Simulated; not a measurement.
Take InP in the zinc blende structure (space group F-43m, No. 216; a = 5.960 Å) as the base. Axes: x, y, z lie along the cube axes.

The values are results of PBE (PAW; 420 eV plane waves; no SOC), not measurements.

Strains are applied to the cell and any free atomic positions relax.

One change was made to it. Results:

```json
[
 {"quantity": "gap character", "base": "direct at Γ", "after": "direct at Γ"},
 {"quantity": "valence-band top at Γ (three highest levels, from the VBM)", "base": "0.00, 0.00, 0.00 eV", "after": "0.00, 0.00, -0.09 eV"},
 {"quantity": "energy relative to the base (free energy F)", "base": "0 meV/atom", "after": "+2.8 meV/atom"}
]
```

Which of these changes matches the shifts?
A. uniaxial strain ε_zz = +2.00 %
B. uniaxial strain ε_zz = +1.50 %
C. uniaxial strain ε_zz = +0.50 %
D. uniaxial strain ε_zz = +1.00 %
E. uniaxial strain ε_zz = −1.00 %

A, uniaxial strain ε_zz = +2.00 %. For comparison, the valence-band top at Γ in the other runs: uniaxial strain ε_zz = +0.50 % gives 0.00, 0.00, -0.02 eV; uniaxial strain ε_zz = −1.00 % gives 0.00, -0.05, -0.05 eV; uniaxial strain ε_zz = +1.00 % gives 0.00, 0.00, -0.05 eV; uniaxial strain ε_zz = +1.50 % gives 0.00, 0.00, -0.07 eV.

Whether these cells are dynamically stable was not tested. k-point labels follow each cell's own Brillouin zone.
